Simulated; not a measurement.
The parent structure is ZnS in the zinc blende structure (space group F-43m, No. 216; a = 5.3566 Å). Axes: x, y, z lie along the cube axes.

Method: PBEsol, PAW, cutoff 420 eV, without spin-orbit coupling.

Before the change:

* **Valley order**: Γ 2.09 eV; X along ⟨100⟩ 3.17 eV; L along ⟨111⟩ 3.24 eV

The change: uniaxial strain ε_zz = −2.00 %, all other strain components held at zero; the atoms relax in the strained cell.

Q: What happens to the hole mass?

A: The hole mass amounts to 0.19 mₑ along z, 0.65 mₑ across (at Γ).

Q: What does the calculation give for the valley order after the change?

A: The valley order (the lowest conduction-band minima on the path, energy above the VBM, named in the base's zone) goes from Γ 2.09 eV; X along ⟨100⟩ 3.17 eV; L along ⟨111⟩ 3.24 eV to Γ 2.12 eV; X along [001] 3.01 eV; X along [100] 3.11 eV; L along [1-11] 3.22 eV.

Q: What happens to the stress?

A: The stress (xx, yy, zz, yz, xz, xy; compression positive) is (1.38, 1.38, 2.18, 0.00, 0.00, 0.00) GPa.

The levels and masses belong to the bands next to the band gap. Masses are band curvatures over ±0.01 Å⁻¹ around the edge. No phonon test of stability was made.
